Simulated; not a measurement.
Take ZnSiP2 in the chalcopyrite structure (space group I-42d, No. 122; a = 5.3531 Å, c = 10.4452 Å) as the base. Axes: x, y, z lie along a, b, c of the conventional cell.

Calculations: PBEsol, no spin-orbit coupling.

Strains are applied to the cell and any free atomic positions relax.

One change was made to it. Results:

| quantity | base | after |
|---|---|---|
| gap character | direct at Γ | direct at Γ |
| electron mass | 1.4 mₑ along c, 0.25 mₑ across (at Γ) | 1.3 mₑ along z, 0.24 mₑ across (at Γ) |
| valence-band top at Γ (three highest levels, from the VBM) | 0.00, -0.12, -0.12 eV | 0.00, -0.08, -0.13 eV |
| shortest interatomic distance | 2.255 Å | 2.250 Å |

Problem. Name the change that was made.
A) uniaxial strain ε_xx = −2.25 %
B) uniaxial strain ε_xx = −3.00 %
C) uniaxial strain ε_xx = −0.75 %

Solution. C, uniaxial strain ε_xx = −0.75 %. For comparison, the gap character in the other runs: uniaxial strain ε_xx = −3.00 % gives indirect, Γ → X–F₂ (33 % along); uniaxial strain ε_xx = −2.25 % gives indirect, Γ → X–F₂ (33 % along).

Masses are band curvatures over ±0.01 Å⁻¹ around the edge. No phonon test of stability was made. k-point labels follow each cell's own Brillouin zone.
